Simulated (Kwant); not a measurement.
System: π system c1ccncc1 between two chain leads. The π system is taken as planar. Atoms are numbered from 0 in the order of the SMILES. Site energies (eV, carbon 0): [0.0, 0.0, 0.0, -1.35, 0.0, 0.0]. Bonds (i, j, β in eV): (0,1,-2.7) (1,2,-2.7) (2,3,-2.7) (3,4,-2.7) (4,5,-2.7) (5,0,-2.7). Leads: chains of hopping −4.1 eV, joined by −1.4 eV to atoms 2 and 4.

Site energies and bond integrals are typed Hückel values.

Computed with Kwant: Hückel tight-binding model, one pz orbital an atom, one spin, coherent transport at 0 K. Conductance is in e²/h.

Sweep values stay those of the base run.

Base results: mean G (e²/h) over the sweep 0.18; transmission at E = 0 0.0020.

What follows from this one change: contacts moved from atoms [2, 4] to [1, 4]?

mean G over the sweep 0.18 → 0.22 e²/h; transmission at E = 0 0.0020 → 0.031.

What follows from this one change: contacts moved from atoms [2, 4] to [0, 2]?

mean G over the sweep 0.18 → 0.081 e²/h; transmission at E = 0 little changed (0.0020).
